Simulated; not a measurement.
The parent structure is Ag in the fcc (Cu type) structure (space group Fm-3m, No. 225; relaxed with 0.1 eV smearing).

```
Ag
1.0
    0.00000     2.07416     2.07416
    2.07416     0.00000     2.07416
    2.07416     2.07416     0.00000
Ag
1
Direct
  0.00000   0.00000   0.00000
```

Cartesian axes are those of the cell as printed.

Method: PBE/PAW, without spin-orbit coupling.

Strains are applied to the cell and any free atomic positions relax; under biaxial strain the out-of-plane vector relaxes too.

One change was made to it. Results:

The pressure (mean of the normal stresses, compression positive) goes from zero to 2.0 GPa; the energy grows by 8.9 meV/atom.

Task: What was done to the base?
(A) biaxial strain −1.00 %, plane normal [001], relaxed out of plane
(B) biaxial strain −1.50 %, plane normal [001], relaxed out of plane
(C) biaxial strain −0.50 %, plane normal [001], relaxed out of plane
(D) biaxial strain −3.00 %, plane normal [001], relaxed out of plane
(E) biaxial strain −2.50 %, plane normal [001], relaxed out of plane

Result: D, biaxial strain −3.00 %, plane normal [001], relaxed out of plane. For comparison, the energy relative to the base in the other runs: biaxial strain −1.00 %, plane normal [001], relaxed out of plane gives +0.8 meV/atom; biaxial strain −1.50 %, plane normal [001], relaxed out of plane gives +2.0 meV/atom; biaxial strain −0.50 %, plane normal [001], relaxed out of plane gives +0.2 meV/atom; biaxial strain −2.50 %, plane normal [001], relaxed out of plane gives +5.9 meV/atom.

Stability against distortions was not tested.
